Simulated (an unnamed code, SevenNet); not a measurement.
## How the volume per atom of HgTe (P3₁21, No. 152, 6 atoms in the cell; start mp-358; a measured phase of this formula has another space group) moves with the method

No measured value is used here.

Task: Put these levels in order of the volume per atom that they give for HgTe (P3₁21, No. 152, 6 atoms in the cell; start mp-358; a measured phase of this formula has another space group), smallest first: LDA (unnamed code), PBE (unnamed code), SevenNet-l3i5, r²SCAN+rVV10 (unnamed code).

Result: LDA (28.59 Å³/atom), r²SCAN+rVV10 (30.83 Å³/atom), SevenNet-l3i5 (33.21 Å³/atom), PBE (33.73 Å³/atom)

Density-functional levels without +SOC have no spin–orbit coupling. r²SCAN+rVV10, PBE, SevenNet-l3i5, LDA: the relaxation could not lower the start's symmetry, so the cell can be a saddle point above a distorted one. The unnamed code's density-functional and Hartree–Fock values are scalar-relativistic unless marked +SOC, with PAW data made under PBE.

Machine-learned potentials (SevenNet-l3i5) are trained on DFT data: a solid inside that data is no test of them.

A start named mp-… is a Materials Project structure, which need not be a measured phase.
